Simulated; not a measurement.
**Pressure series in LiNbSe2**

Consider LiNbSe2 (space group P6_3/mmc, No. 194; a cell from a computed database, its experimental status unchecked).

```
CELL_PARAMETERS angstrom
      3.52933     0.00000     0.00000
     -1.76466     3.05649     0.00000
      0.00000     0.00000    13.60843
ATOMIC_POSITIONS crystal
  Li 0.00000 0.00000 0.00000
  Li 0.00000 0.00000 0.50000
  Nb 0.00000 0.00000 0.25000
  Nb 0.00000 0.00000 0.75000
  Se 0.33333 0.66667 0.12765
  Se 0.66667 0.33333 0.87235
  Se 0.66667 0.33333 0.62765
  Se 0.33333 0.66667 0.37235
```

Cell and atoms are relaxed at each pressure.

All numbers come from an electronic-structure code, PBE, PAW, cutoff 420 eV, no SOC.

```csv
pressure (GPa),volume per atom (Å³/atom)
-2,18.957
-1,18.639
0,18.350
7,16.835
15,15.692
30,14.276
50,?
75,12.009
100,11.249
```

Fit the third-order Birch–Murnaghan form P(V) = (3B₀/2)[(V₀/V)^(7/3) − (V₀/V)^(5/3)]·[1 + (3/4)(B₀′ − 4)((V₀/V)^(2/3) − 1)] (squares taken in P) to the rows shown and predict the withheld row.

Least squares on the printed values gives V₀ = 18.345 Å³/atom, B₀ = 68.5 GPa, B₀′ = 4.4; this predicts 13.041 Å³/atom, and the run gives 13.051 Å³/atom, 0.010 higher.

Load acts through the strain it causes; cell and atoms are relaxed under it. Whether these cells are dynamically stable was not tested. Competing high-pressure phases were not computed.
